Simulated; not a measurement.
## Effect of pressure 10 GPa on hypothetical P4_2/mnm AlN

Start from AlN (space group P4_2/mnm, No. 136; a = 5.2943 Å, c = 3.1090 Å; a hypothetical phase, not in the database extracts checked).

One thing is altered: cell and atoms relaxed at a pressure of 10 GPa.

Computed with an electronic-structure code, PBEsol, PAW, cutoff 420 eV, no spin-orbit coupling. Γ-centred 6×6×11 mesh, Fermi–Dirac width 0.05 eV.

The volume per atom shrinks by 0.52 Å³ (10.89 Å³ → 10.37 Å³) and the lattice parameter a decreases by 0.103 Å to 5.191 Å. The c/a ratio increases by 0.006, from 0.587 to 0.593 and the shortest interatomic distance shrinks by 0.030 Å (1.867 Å → 1.837 Å). The enthalpy H = E + PV relative to the base's energy is +0.66 eV/atom and the band gap rises by 0.306 eV to 4.05 eV. The gap character is still indirect, M–Γ (86 % along) → Γ and the smallest direct gap goes up by 0.31 eV (3.76 eV → 4.07 eV). The mean gap deformation potential ΔEg/Δln V amounts to -6.2 eV and the width of the top valence band rises by 0.05 eV to 1.57 eV. The electron mass becomes 0.38 mₑ along c, 0.35 mₑ across (at Γ) (base: 0.34 mₑ along c, 0.32 mₑ across (at Γ)).

Load acts through the strain it causes; cell and atoms are relaxed under it. Effective masses come from finite differences of ±0.01 Å⁻¹. Stability against distortions was not tested. No other phases were tried under pressure.
